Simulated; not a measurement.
AlCr2C: response to strain

Consider AlCr₂C (space group P6_3/mmc, No. 194; a = 2.840 Å, c = 12.705 Å; non-magnetic). Axes: x lies along a and z along c of the hexagonal cell.

Strains are applied to the cell and any free atomic positions relax; under biaxial strain the out-of-plane vector relaxes too.

All numbers come from plane-wave PAW DFT at the PBE level (unnamed code 420 eV), no SOC.

Notes on the quantities. pressure: mean of the normal stresses, compression positive.

| variant | pressure | shortest interatomic distance | space group |
|---|---|---|---|
| base | 0.0 GPa | 3.701 bohr | P6_3/mmc (No. 194) |
| biaxial strain +1.21 %, plane normal [001], relaxed out of plane | -3.0 GPa | 3.718 bohr | P6_3/mmc (No. 194) |
| biaxial strain +1.45 %, plane normal [001], relaxed out of plane | -3.5 GPa | 3.721 bohr | P6_3/mmc (No. 194) |
| biaxial strain +2.51 %, plane normal [001], relaxed out of plane | -5.8 GPa | 3.736 bohr | P6_3/mmc (No. 194) |
| uniaxial strain ε_zz = −1.38 % | 2.8 GPa | 3.693 bohr | P6_3/mmc (No. 194) |
| tensor shear ε_xy = +0.95 % | 0.1 GPa | 3.683 bohr | P2_1/m (No. 11) |
| tensor shear ε_xz = −0.98 % | 0.1 GPa | 3.691 bohr | C2/c (No. 15) |

Without a gap, meshes like the base's 19×19×4 leave anisotropic stresses uncertain by several tenths of a GPa, and small strain energies with them. Stability against distortions was not tested. Seeded moments were not kept for the base. All final runs are without spin polarisation.
